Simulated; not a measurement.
Start of a relaxation of (BeTe)19/(ZnSe)1 zinc blende (001) superlattice on GaAs:

```yaml
crystal:
  lattice:
    - [4.06417, 0.00000, 0.00000]
    - [0.00000, 4.06417, 0.00000]
    - [0.00000, 0.00000, 55.95771]
  atoms:
    - { symbol: Be, position: [0.00000, 0.00000, 0.00000] }
    - { symbol: Te, position: [0.50000, 0.00000, 0.02497] }
    - { symbol: Be, position: [0.50000, 0.50000, 0.04994] }
    - { symbol: Te, position: [0.00000, 0.50000, 0.07491] }
    - { symbol: Be, position: [0.00000, 0.00000, 0.09988] }
    - { symbol: Te, position: [0.50000, 0.00000, 0.12485] }
    - { symbol: Be, position: [0.50000, 0.50000, 0.14982] }
    - { symbol: Te, position: [0.00000, 0.50000, 0.17479] }
    - { symbol: Be, position: [0.00000, 0.00000, 0.19976] }
    - { symbol: Te, position: [0.50000, 0.00000, 0.22473] }
    - { symbol: Be, position: [0.50000, 0.50000, 0.24970] }
    - { symbol: Te, position: [0.00000, 0.50000, 0.27467] }
    - { symbol: Be, position: [0.00000, 0.00000, 0.29964] }
    - { symbol: Te, position: [0.50000, 0.00000, 0.32461] }
    - { symbol: Be, position: [0.50000, 0.50000, 0.34958] }
    - { symbol: Te, position: [0.00000, 0.50000, 0.37454] }
    - { symbol: Be, position: [0.00000, 0.00000, 0.39951] }
    - { symbol: Te, position: [0.50000, 0.00000, 0.42448] }
    - { symbol: Be, position: [0.50000, 0.50000, 0.44945] }
    - { symbol: Te, position: [0.00000, 0.50000, 0.47442] }
    - { symbol: Be, position: [0.00000, 0.00000, 0.49939] }
    - { symbol: Te, position: [0.50000, 0.00000, 0.52436] }
    - { symbol: Be, position: [0.50000, 0.50000, 0.54933] }
    - { symbol: Te, position: [0.00000, 0.50000, 0.57430] }
    - { symbol: Be, position: [0.00000, 0.00000, 0.59927] }
    - { symbol: Te, position: [0.50000, 0.00000, 0.62424] }
    - { symbol: Be, position: [0.50000, 0.50000, 0.64921] }
    - { symbol: Te, position: [0.00000, 0.50000, 0.67418] }
    - { symbol: Be, position: [0.00000, 0.00000, 0.69915] }
    - { symbol: Te, position: [0.50000, 0.00000, 0.72412] }
    - { symbol: Be, position: [0.50000, 0.50000, 0.74909] }
    - { symbol: Te, position: [0.00000, 0.50000, 0.77406] }
    - { symbol: Be, position: [0.00000, 0.00000, 0.79903] }
    - { symbol: Te, position: [0.50000, 0.00000, 0.82400] }
    - { symbol: Be, position: [0.50000, 0.50000, 0.84897] }
    - { symbol: Te, position: [0.00000, 0.50000, 0.87394] }
    - { symbol: Be, position: [0.00000, 0.00000, 0.89891] }
    - { symbol: Te, position: [0.50000, 0.00000, 0.92388] }
    - { symbol: Zn, position: [0.50000, 0.50000, 0.94915] }
    - { symbol: Se, position: [0.00000, 0.50000, 0.97473] }
```

Level of theory: PBE (plane waves to 420 eV, PAW). Spin–orbit coupling is left out. Its k-point mesh 6×6×1, Fermi–Dirac width 0.01 eV.

Held fixed: cell quantities a, b, angles; free forces relaxed under 0.02 eV/Å.

### Question
What does it relax into, and how much energy is released?

### Answer
The energy falls by 0.302 eV, and the end has space group Pmm2, which the start had and the run cannot lower.

```yaml
crystal:
  lattice:
    - [4.06417, 0.00000, 0.00000]
    - [0.00000, 4.06417, 0.00000]
    - [0.00000, 0.00000, 56.04905]
  atoms:
    - { symbol: Be, position: [0.00000, 0.00000, 0.99988] }
    - { symbol: Te, position: [0.50000, 0.00000, 0.02482] }
    - { symbol: Be, position: [0.50000, 0.50000, 0.04972] }
    - { symbol: Te, position: [0.00000, 0.50000, 0.07469] }
    - { symbol: Be, position: [0.00000, 0.00000, 0.09965] }
    - { symbol: Te, position: [0.50000, 0.00000, 0.12461] }
    - { symbol: Be, position: [0.50000, 0.50000, 0.14958] }
    - { symbol: Te, position: [0.00000, 0.50000, 0.17455] }
    - { symbol: Be, position: [0.00000, 0.00000, 0.19952] }
    - { symbol: Te, position: [0.50000, 0.00000, 0.22449] }
    - { symbol: Be, position: [0.50000, 0.50000, 0.24946] }
    - { symbol: Te, position: [0.00000, 0.50000, 0.27443] }
    - { symbol: Be, position: [0.00000, 0.00000, 0.29940] }
    - { symbol: Te, position: [0.50000, 0.00000, 0.32437] }
    - { symbol: Be, position: [0.50000, 0.50000, 0.34935] }
    - { symbol: Te, position: [0.00000, 0.50000, 0.37432] }
    - { symbol: Be, position: [0.00000, 0.00000, 0.39930] }
    - { symbol: Te, position: [0.50000, 0.00000, 0.42427] }
    - { symbol: Be, position: [0.50000, 0.50000, 0.44924] }
    - { symbol: Te, position: [0.00000, 0.50000, 0.47422] }
    - { symbol: Be, position: [0.00000, 0.00000, 0.49919] }
    - { symbol: Te, position: [0.50000, 0.00000, 0.52416] }
    - { symbol: Be, position: [0.50000, 0.50000, 0.54913] }
    - { symbol: Te, position: [0.00000, 0.50000, 0.57410] }
    - { symbol: Be, position: [0.00000, 0.00000, 0.59908] }
    - { symbol: Te, position: [0.50000, 0.00000, 0.62404] }
    - { symbol: Be, position: [0.50000, 0.50000, 0.64902] }
    - { symbol: Te, position: [0.00000, 0.50000, 0.67398] }
    - { symbol: Be, position: [0.00000, 0.00000, 0.69895] }
    - { symbol: Te, position: [0.50000, 0.00000, 0.72392] }
    - { symbol: Be, position: [0.50000, 0.50000, 0.74889] }
    - { symbol: Te, position: [0.00000, 0.50000, 0.77385] }
    - { symbol: Be, position: [0.00000, 0.00000, 0.79882] }
    - { symbol: Te, position: [0.50000, 0.00000, 0.82378] }
    - { symbol: Be, position: [0.50000, 0.50000, 0.84875] }
    - { symbol: Te, position: [0.00000, 0.50000, 0.87371] }
    - { symbol: Be, position: [0.00000, 0.00000, 0.89876] }
    - { symbol: Te, position: [0.50000, 0.00000, 0.92336] }
    - { symbol: Zn, position: [0.50000, 0.50000, 0.95312] }
    - { symbol: Se, position: [0.00000, 0.50000, 0.97906] }
```
